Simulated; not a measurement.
Consider Nb in the bcc (W type) structure (space group Im-3m, No. 229; a = 3.311 Å; relaxed with 0.1 eV smearing). Axes: x, y, z lie along the cube axes.

Method: PBE, PAW, 420 eV (no SOC).

Before the change:

* **Shortest interatomic distance**: 2.868 Å

One thing is altered: uniaxial strain ε_zz = +1.50 %, all other strain components held at zero, atoms relaxed at fixed cell.

Task: What does the calculation give for the energy relative to the base, stress and shortest interatomic distance after the change?

Result: The energy grows by 3.0 meV/atom; the stress (xx, yy, zz, yz, xz, xy; compression positive) is (-1.9, -1.9, -3.5, 0.0, 0.0, 0.0) GPa; the shortest interatomic distance rises by 0.014 Å to 2.882 Å.

Stability against distortions was not tested. The final runs are not spin-polarised.
